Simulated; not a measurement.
Step by step: formation energy of Ru_Al in AlRu (CsCl type, Pm-3m)

Consider the formation energy of Ru_Al in AlRu (CsCl type, Pm-3m). Reaction: Ru (hcp) + 27 AlRu (CsCl type) → cell A + Al (fcc).

A: a supercell of 54 sites of AlRu (CsCl type, Pm-3m) with Ru on an Al site (8 Ru at 2.61 Å); spin state with PBE: run without spin.

Setting: static, neutral cells (PAW) whose structures rest at the PBE level. The program runs with its default PAW set. Other levels take these structures. The lattices are those relaxed with PBE, so at other levels the solids can be strained, which adds to the spread. Larger cells are relaxed from a start prepared with the learned potential CHGNet, on a coarser mesh till forces fall under 0.03 eV/Å, which some starts already meet. A dispersion term (D3(BJ), or D4 for r2SCAN) was computed beside these levels and is taken off wherever the name lacks it. Mesh and cell size may move defect energies by 0.1 eV or more. The value holds for the reservoirs listed; other chemical potentials shift it. Cell A has symmetry Pm-3m within 0.02 Å and got no random move, so less symmetric positions, which may lie lower, weren't tried.

Total energies of the cells in eV, at zero smearing width. They compare only within one column; the weights balance every element.

```
cell              atoms  weight         r2SCAN     PBE+D3(BJ)
----------------  -----  ------  -------------  -------------
A: AlRu:Ru_Al        54      +1  -179026.46568  -178638.37931
Al (fcc)              1      +1     -540.40590     -537.84002
Ru (hcp)              2    −1/2   -11781.39885   -11758.60678
AlRu (CsCl type)     54      −1  -173678.51145  -173299.22194
```

r2SCAN: (-179026.46568) + (-540.40590) − 1/2 × (-11781.39885) − (-173678.51145) = 2.339 eV.

PBE+D3(BJ): (-178638.37931) + (-537.84002) − 1/2 × (-11758.60678) − (-173299.22194) = 2.306 eV.

What the r2SCAN value doesn't give: an equilibrium share of defects. AlRu is lower in energy than fcc Al and hcp Ru together, so it can't be in equilibrium with both at once. Beside hcp Ru, the chemical potential of Al lies below that of fcc Al, and the defect costs less than 2.34 eV.
